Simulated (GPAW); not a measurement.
**Short convergence ladders for CdPd (P4mm, 2 atoms in the cell)**

```xyz
2
Lattice="3.0281 0.0000 0.0000 0.0000 3.0281 0.0000 0.0000 0.0000 3.6824" Properties=species:S:1:pos:R:3 pbc="T T T"
Cd     0.0000     0.0000     0.0500
Pd     1.5141     1.5141     1.8412
```

Base method: LDA (Perdew-Wang 92), GPAW PAW datasets LDA (gpaw-data 1.0.1) (plane waves; GPAW 25.7.0).

Base settings: mode = pw; ecut = 600 eV; xc = LDA; kpts = 5 5 4; mesh shift (steps) = 0 0 0; occupations.name = fermi-dirac; occupations.width = 0.1 eV; nbands = -10; convergence.density = 1e-05 e/electron; symmetry.symmorphic = false.

The count of work is k-points × plane waves × bands × iterations; it is no time. 

**The k-point mesh at a smearing width of 0.02 eV**

In this ladder: occupations.width = 0.02 eV.

Only quantities that move along the ladder and can be compared are tabulated.

```csv
kpts,free energy less the last step's (meV/atom),pressure (GPa),largest difference of a force vector from the last step's (eV/Å),count of work / last
4 4 3,51.83,-8.16,0.012,0.020
6 6 5,7.16,-7.94,0.001,0.048
8 8 7,7.24,-7.87,0.006,0.091
12 12 10,-1.39,-7.89,0.001,0.27
17 17 14,-1.10,-7.85,0.001,0.61
21 21 17,0.00,-7.85,0.000,1.0
```

Coarsest kpts that holds the pressure within 0.1 GPa of the last step, with all finer ones: 6 6 5, at 0.048 of the last step's count of work; the step before is off by 0.31 GPa.

Coarsest kpts that holds the free energy within 5 meV/atom of the last step, with all finer ones: 12 12 10, at 0.27 of the last step's count of work; the step before is off by 7.2 meV/atom.

Coarsest kpts that holds the forces within 0.005 eV/Å of the last step, with all finer ones: 12 12 10, at 0.27 of the last step's count of work; the step before is off by 0.006 eV/Å.

Two neighbours can agree and both be off: 6 6 5 and 8 8 7 differ by 0.08 meV/atom in the free energy, yet lie about 7.2 meV/atom from the last step.

**The width of Fermi-Dirac smearing**

In this ladder: kpts = 8 8 7.

Narrow widths need finer meshes than wide ones, so the last steps can hold mesh noise.

Only quantities that move along the ladder and can be compared are tabulated; pressure and forces are left out, as mesh noise rules them at narrow widths.

```csv
occupations.width,free energy less the last step's (meV/atom),energy extrapolated to zero width less the last step's (meV/atom)
1 eV,-729.17,78.55
0.5 eV,-145.28,21.85
0.3 eV,-43.61,0.71
0.1 eV,0.00,0.00
```

Widest occupations.width that holds the free energy within 5 meV/atom: not settled: the last two steps still differ by 44 meV/atom, over half the tolerance, so the ladder does not show it.

Widest occupations.width that holds the energy extrapolated to zero width within 2 meV/atom of the last step, with all finer ones: 0.3 eV; the step before is off by 22 meV/atom.

The extrapolation to zero width removes most of the smearing's effect on the energy.

**The setting conv density**

Moved along: convergence.energy, convergence.eigenstates.

The mesh stays at the base's, so the ladder's end is converged at best in this setting alone.

Only quantities that move along the ladder and can be compared are tabulated.

```tsv
convergence.density	pressure (GPa)	largest difference of a force vector from the last step's (eV/Å)
0.01 e/electron	-8.05	0.047
0.001 e/electron	-8.09	0.012
0.0001 e/electron	-8.03	0.005
1e-05 e/electron	-8.00	0.001
1e-06 e/electron	-8.00	0.000
1e-07 e/electron	-8.00	0.000
```

Coarsest convergence.density that holds the forces within 0.02 eV/Å of the last step, with all finer ones: 0.001 e/electron; the step before is off by 0.047 eV/Å.

On the base run: the starting cell comes from a database of computed structures (which also holds hypothetical and non-ambient phases and stackings), without a prior relaxation at this level. Its lattice was rescaled by up to half a per cent. One atom was moved a little off its site on purpose. Spin polarisation is off. In the base run, with a pressure of about -8 GPa the cell is away from its equilibrium volume at this level. Without a gap this mesh is coarse (it stands for a supercell whose shortest vector is 15 Å).

Left out of this page: 1 run of the series outside the window shown, repeating another row's setting, or not comparable.
